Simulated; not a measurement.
```xyz
54
Lattice="-0.0605 9.7095 9.6672 9.6904 -0.0748 9.6814 9.6735 9.7068 -0.0578" Properties=species:S:1:pos:R:3 pbc="T T T"
Sn    -0.0065    -0.0335    -0.0060
Sn     3.2300     3.2225     0.0037
Sn     6.5582     6.4077    -0.1483
Ge     3.2246    -0.0462     3.2513
Sn     6.6009     3.1766     3.2101
Ge     9.6231     6.3848     3.2598
Ge     6.4735    -0.0731     6.3906
Sn     9.6023     3.2487     6.3162
Sn    12.9123     6.4577     6.3838
Sn     0.0665     3.3057     3.3238
Sn     3.0730     6.4158     3.2876
Sn     6.4375     9.6929     3.1660
Sn     3.1971     3.3263     6.4249
Sn     6.5070     6.3878     6.4660
Sn     9.6011     9.5866     6.4635
Sn     6.3616     3.2408     9.5658
Sn     9.5914     6.5108     9.6036
Sn    12.8801     9.6267     9.6231
Ge    -0.0712     6.3639     6.4153
Sn     3.1359     9.7010     6.4077
Sn     6.5051    13.0397     6.4870
Sn     3.2247     6.3888     9.6066
Sn     6.5483     9.6816     9.6963
Sn     9.5088    12.9186     9.6434
Sn     6.4209     6.4678    12.9146
Ge     9.5329     9.7129    12.8227
Sn    12.8240    12.8941    12.8500
Sn     1.6834     1.5573     1.7097
Sn     4.8838     4.8610     1.6210
Sn     8.1331     7.9708     1.6474
Sn     4.8667     1.5118     4.8413
Ge     8.1224     4.8985     4.7639
Sn    11.2567     8.0413     4.6895
Sn     7.9897     1.5241     7.9640
Sn    11.2718     4.8116     8.0392
Sn    14.6367     8.0941     7.9552
Ge     1.5203     4.9314     4.9615
Sn     4.8239     8.0454     4.8415
Sn     8.0552    11.3265     4.8410
Ge     4.8370     4.8468     8.0181
Ge     8.0207     8.0429     8.0536
Sn    11.2536    11.3304     8.0306
Sn     8.0541     4.7983    11.2751
Sn    11.1692     8.1160    11.3542
Sn    14.4970    11.2894    11.2200
Sn     1.4972     7.9584     7.9704
Sn     4.8552    11.3185     8.0568
Ge     8.1401    14.6110     7.9609
Sn     4.7492     8.1321    11.3212
Ge     8.1050    11.2595    11.3237
Sn    11.1493    14.5931    11.2968
Sn     8.1122     8.0879    14.5652
Sn    11.1457    11.2104    14.3960
Sn    14.5019    14.4914    14.4916
```

The mixing enthalpy is taken against the end members in the diamond type, relaxed in the same cell and mesh.

Computed with PBE (plane waves to 420 eV, PAW). Spin–orbit coupling is left out. Its k-point mesh 2×2×2 shifted by 0.5, 0.5, 0.5, Fermi–Dirac width 0.01 eV.

Task: Give the composition and order of this alloy cell, and its volume, bond lengths, mixing enthalpy and gap.

Result: A 54-atom cell of (Ge,Sn) started in the diamond structure, site fractions Ge 0.204, Sn 0.796, short-range order -0.03 among the nearest mixed sites of the first mixed sublattice (0 is random, a negative value favours unlike neighbours), space group P1 at the end.
volume per atom: 34.01 Å³
Sn–Sn bonds (within 1.22 times the sum of covalent radii): 2.860 Å on average, from 2.816 to 2.930 (68)
Ge–Sn bonds (within 1.22 times the sum of covalent radii): 2.734 Å on average, from 2.686 to 2.802 (36)
Ge–Ge bonds (within 1.22 times the sum of covalent radii): 2.595 Å on average, from 2.584 to 2.615 (4)
mixing enthalpy per site of the mixed sublattice: 31 meV
departure of the mean lattice parameter from Vegard's line: under 0.15 %, inside the noise of the relaxations
PBE gap over the mesh and listed points off it: closed or nearly so
